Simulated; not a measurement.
Worked example: self-consistent single point of NaCaHfBiO6 (P1, 10 atoms in the cell) in the unnamed code.

Level of theory: HSE06 (plane waves, PAW; the unnamed code).

```xyz
10
Lattice="0.0000 4.1386 4.1386 4.1386 0.0000 4.1386 4.1386 4.1386 0.0000" Properties=species:S:1:pos:R:3 pbc="T T T"
Na     6.2010     6.2216     6.2505
Ca     2.0901     2.0600     2.0765
Hf     4.1391     4.1374     4.1355
Bi     0.0854     0.0013    -0.0482
O      2.1034     4.1112     4.1298
O      4.1686     6.2195     4.1234
O      6.1377     4.1627     4.1775
O      4.0720     2.0532     4.1316
O      4.1495     4.1338     6.1902
O      4.1010     4.1469     2.0811
```

Reference input (self-consistent single point, DFT, HSE06, plane waves, default PAW files): basis.ecutwfc = 420 eV; kpoints.mp_grid.grid = 3 3 3; hamiltonian.xc = hse06; hamiltonian.pseudopotentials = {kind: paw}, with the files named one by one; scf.occupations.method = fermi_dirac; scf.occupations.width = 0.05 eV. This run's input differs from it in these lines:

Unnamed-code input:
```diff
@@ -18,3 +18,3 @@
 basis:
-  ecutwfc: 420.0 eV
+  ecutwfc: 250.0 eV
 kpoints:
```

Output, abridged:

```
   [... inner SCF lines left out ...]
SCF 1 stopped early in 7 iterations: F = -34818.226264 eV  dr2 = 3.50e-5
Functional: x = pbe(κ = 0.804, μ = 0.2195149727645171) + 0.25 (exact − pbe) at short range (hse, ω = 0.20786987370883472 Å⁻¹), c = pbe(β = 0.06672455060314922); HSE06 as pw.x's `hse` composes it (authors' and Libxc's form: `xc: wpbeh`)
Exchange kernel: α = 0.2500, screened, ω = 0.2079 Å⁻¹, Wigner–Seitz truncation, v(0) = 1037.1145 eV·Å³, q-mesh 3×3×3, nearest image of the exchange supercell L = 17.56 Å, pair-density grid 24×24×24, without the augmentation charges, whose exchange [...]
   [... lines left out ...]
hybrid outer 2: dexx = +2.983e-6 eV, tail = 2.37e-7 eV, Δε = 1.09e-2 eV (about 5.05e-4 eV left of the loop's levels), ΔF = 1.25e-2 eV/Å (tail 2.75e-3)
Exchange kernel: α = 0.2500, screened, ω = 0.2079 Å⁻¹, Wigner–Seitz truncation, v(0) = 1037.1145 eV·Å³, q-mesh 3×3×3, nearest image of the exchange supercell L = 17.56 Å, pair-density grid 24×24×24, without the augmentation charges, whose exchange [...]
SCF 4 converged in 2 iterations: F = -34822.180520 eV  dr2 = 1.27e-9
hybrid outer 3: dexx = +3.060e-9 eV, tail = 2.77e-9 eV, Δε = 1.73e-4 eV (about 3.62e-5 eV left of the loop's levels), ΔF = 1.72e-4 eV/Å (tail 2.43e-4)
hybrid SCF converged: 3 outer / 16 inner (+7 warm-up), last move |dexx| = 3.06e-9 eV, tail = 2.77e-9 eV
Stability not checked (fock_operator)
Free energy (F): -34822.180520 eV
Frozen-core exchange: fock
Internal energy: -34822.180520 eV  (E = F + TS)
E sigma→0 (E₀):  -34822.180520 eV
Fermi energy:    8.583815 eV
--- Forces (eV/Å), atoms counted from 1 ---
  atom   1  Na     0.09795179    -0.05318621    -0.15287506
  atom   2  Ca     0.16351330     0.16478665     0.22764955
  atom   3  Hf     0.66955998     0.00593422    -0.47065366
  atom   4  Bi    -2.53073872    -0.05814145     1.50973611
   [... lines left out ...]
  atom  10  O      0.20897790    -0.11511334    -1.21021017
--- Stress (GPa, compression-positive) ---
       -4.938189      -0.200183       0.229615
       -0.200183      -7.974051       0.442269
        0.229615       0.442269      -7.378326
  P = ⅓ Tr σ = -6.7635 GPa (-67.635 kbar)
  The stress holds the Pulay correction. Without it, at fixed plane waves, as pw.x and ABINIT print it: P = -78.5437 GPa
```

The run converged, with 23 iterations in all over 4 SCF loops. Against the reference run the free energy goes up by 1.31 eV/atom, the pressure goes from -4.99 to -6.76 GPa, the largest force goes from 2.756 to 2.947 eV/Å and the gap on the mesh goes from 2.951 to 2.726 eV.

The starting cell comes from a database of computed structures (which also holds hypothetical and non-ambient phases and stackings), without a prior relaxation at this level. Its atoms were displaced at random from the sites of space group no. 216. Spin-orbit coupling is off. Forces in this geometry exceed 1 eV/Å. The unnamed code's pressure includes its estimate of the finite-basis (Pulay) stress. Without the estimate this run gives -78.54 GPa. The cutoff lies below the one recommended for these files.

Cost on one core of a shared machine: roughly 90 s.
